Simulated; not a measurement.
A periodic model of amorphous silicon oxynitride (Si₄₅O₁₈N₄₈): The frame is taken from the quench, at a set temperature of 300 K (mean kinetic temperature of the stretch 342 K), run with the CHGNet potential and a short-range wall. O and N atoms were pushed apart under 1.9 Å during the dynamics, to hinder bonds among them. The volume is set by the preparation, not predicted. It is a model cell: composition and starting density were chosen by hand, and all elements were melted together. The stretch lasted under a few ps.

```
N16O6Si15
1.0
   11.10891     0.00000     0.00000
    0.00000    11.10891     0.00000
    0.00000     0.00000    11.10891
Si O N
45 18 48
Direct
  0.13097   0.77905   0.88863
  0.77197   0.34746   0.95990
  0.61626   0.13757   0.60489
  0.26012   0.13856   0.24371
  0.54802   0.30220   0.83602
  0.01133   0.56845   0.44480
  0.88787   0.56885   0.87969
  0.56072   0.67639   0.53268
  0.35642   0.20163   0.51880
  0.63265   0.87209   0.30308
  0.76159   0.48691   0.51292
  0.39875   0.11703   0.98621
  0.65515   0.57507   0.27962
  0.83051   0.24980   0.49751
  0.83255   0.65145   0.65280
  0.37900   0.45994   0.62906
  0.45625   0.95371   0.12289
  0.22045   0.14393   0.77325
  0.52255   0.95450   0.52250
  0.14451   0.60842   0.08514
  0.12724   0.62061   0.65930
  0.60441   0.50864   0.77604
  0.88622   0.91483   0.82202
  0.08209   0.89389   0.67681
  0.89622   0.51031   0.14186
  0.17637   0.33454   0.70291
  0.56113   0.33538   0.43617
  0.45308   0.72936   0.71363
  0.70322   0.07266   0.22974
  0.54957   0.70415   0.14619
  0.11105   0.81103   0.44389
  0.35244   0.92269   0.88448
  0.02234   0.17374   0.31550
  0.36245   0.55510   0.23238
  0.69576   0.87730   0.66224
  0.80790   0.26064   0.20465
  0.95523   0.76327   0.05884
  0.92586   0.40707   0.70956
  0.18966   0.01087   0.41141
  0.97455   0.14651   0.70011
  0.65995   0.73804   0.89418
  0.36520   0.79897   0.32611
  0.13906   0.40441   0.25583
  0.90260   0.91140   0.28668
  0.73379   0.13386   0.84871
  0.07736   0.12012   0.43485
  0.88734   0.14199   0.57938
  0.29138   0.43303   0.25499
  0.08823   0.74303   0.12082
  0.87328   0.83888   0.15264
  0.79651   0.56204   0.23825
  0.28629   0.61574   0.11944
  0.98690   0.81012   0.35570
  0.36704   0.83368   0.76743
  0.46678   0.24263   0.95312
  0.66453   0.21401   0.24136
  0.78269   0.77912   0.58964
  0.17518   0.01488   0.25574
  0.14639   0.63500   0.93681
  0.23419   0.86284   0.95081
  0.35594   0.65011   0.34934
  0.93851   0.87670   0.68861
  0.18104   0.27295   0.84227
  0.64551   0.41604   0.89340
  0.06157   0.48881   0.14011
  0.59356   0.97849   0.18596
  0.62274   0.18823   0.75988
  0.51779   0.55266   0.18773
  0.41579   0.80769   0.17710
  0.48714   0.40800   0.73588
  0.75812   0.95294   0.33895
  0.83067   0.37850   0.10164
  0.66178   0.23608   0.49740
  0.95227   0.04901   0.23685
  0.10402   0.66999   0.50828
  0.88170   0.41552   0.85807
  0.63821   0.72709   0.27607
  0.26984   0.22708   0.63981
  0.55185   0.81213   0.62442
  0.30310   0.12479   0.39843
  0.97310   0.56524   0.72074
  0.09580   0.05271   0.74116
  0.65355   0.45588   0.39344
  0.89290   0.25845   0.35391
  0.71776   0.20790   0.97633
  0.90945   0.61573   0.01916
  0.22364   0.47947   0.66102
  0.49172   0.88062   0.39560
  0.72430   0.88989   0.81821
  0.82251   0.37233   0.59602
  0.02766   0.30004   0.67248
  0.42251   0.34892   0.49994
  0.13605   0.24850   0.23730
  0.42532   0.61803   0.60318
  0.12061   0.92934   0.53925
  0.87570   0.58925   0.50406
  0.14188   0.76242   0.73313
  0.67306   0.57502   0.62162
  0.46385   0.09244   0.57162
  0.62631   0.73655   0.02933
  0.84298   0.11765   0.15201
  0.86928   0.07743   0.79784
  0.24210   0.85402   0.38371
  0.36605   0.09089   0.13610
  0.67028   0.00140   0.57739
  0.78065   0.66191   0.81258
  0.46647   0.97026   0.97229
  0.54089   0.65117   0.81189
  0.31576   0.07004   0.85491
  0.98771   0.83348   0.91685
  0.07092   0.44707   0.38393
```

These are PBE, scalar-relativistic without spin-orbit coupling (plane waves to 420 eV, PAW) values and carry that method's errors. Sampling: the zone centre alone; Fermi-Dirac width 0.02 eV; no spin polarisation.

Question: What static pressure (without the ions' kinetic part) does the frame have on this sampling and cutoff?

Answer: 0.32 GPa

Question: Which atoms bear the largest forces, and how large is the r.m.s. force component?

Answer: Si41 (4.89 eV/Å along [0.11, -0.11, -0.99]), Si24 (3.49 eV/Å along [0.27, 0.94, -0.21]), Si22 (3.47 eV/Å along [-0.19, 0.90, -0.40]), N101 (3.43 eV/Å along [0.27, -0.80, 0.54]), Si3 (3.08 eV/Å along [-0.75, 0.27, 0.60]), Si29 (3.02 eV/Å along [0.67, -0.70, -0.24]), Si11 (3.01 eV/Å along [-0.91, 0.34, 0.25]), N74 (2.98 eV/Å along [-0.10, 0.95, -0.30]). The r.m.s. component is 1.02 eV/Å.
